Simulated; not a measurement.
Take Ag in the fcc (Cu type) structure (space group Fm-3m, No. 225; relaxed with 0.1 eV smearing) as the base.

```yaml
crystal:
  lattice:
    - [0.00000, 2.07447, 2.07447]
    - [2.07447, 0.00000, 2.07447]
    - [2.07447, 2.07447, 0.00000]
  atoms:
    - { symbol: Ag, position: [0.00000, 0.00000, 0.00000] }
```

Cartesian axes are those of the cell as printed.

Computed with PBE, PAW, 420 eV (spin-orbit coupling left out), earlier PAW set.

Perturbation: the cell is stretched by 4.92 % along x with no lateral relaxation, atoms relaxed at fixed cell.

**Question.** Predict the stress tensor and what it implies for the stiffness.

**Answer.** Stress of the strained cell less that of the base (GPa, compression positive):
```
   -4.6     0.0     0.0
    0.0    -3.3     0.0
    0.0     0.0    -3.3
```

Then −Δσ_ii/ε with ε = 0.0492 gives secant stiffness values (nonlinear terms included at this strain): C11 ≈ 94 GPa, C12 ≈ 67 GPa and C13 ≈ 67 GPa.

As a check, the harmonic strain energy −½ V₀ Δσ:ε is 13 meV/atom; the computed energy rise is 13 meV/atom.

Stability against distortions was not tested.
